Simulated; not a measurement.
The reference is MgSe in the rock salt structure (space group Fm-3m, No. 225; a = 5.508 Å). Axes: x, y, z lie along the cube axes.

The values are results of PBE, PAW, 420 eV (no spin-orbit coupling), not measurements.

Before the change:

| Item | Value |
|---|---|
| Shortest interatomic distance | 2.754 Å |
| Smallest direct gap | 2.40 eV |

The change: a pure shear with ε_xy = ε_yx = 0.0143, atoms relaxed at fixed cell.

Problem. What happens to the energy relative to the base, shortest interatomic distance, stress and smallest direct gap?

Solution. The energy increases by 2.3 meV/atom; the shortest interatomic distance remains 2.754 Å; the stress (xx, yy, zz, yz, xz, xy; compression positive) comes out as (0.04, 0.04, -0.02, 0.00, 0.00, -1.21) GPa; the smallest direct gap falls by 0.146 eV (2.40 eV → 2.26 eV).

The cells carry an imposed strain or load. Stability against distortions was not tested.
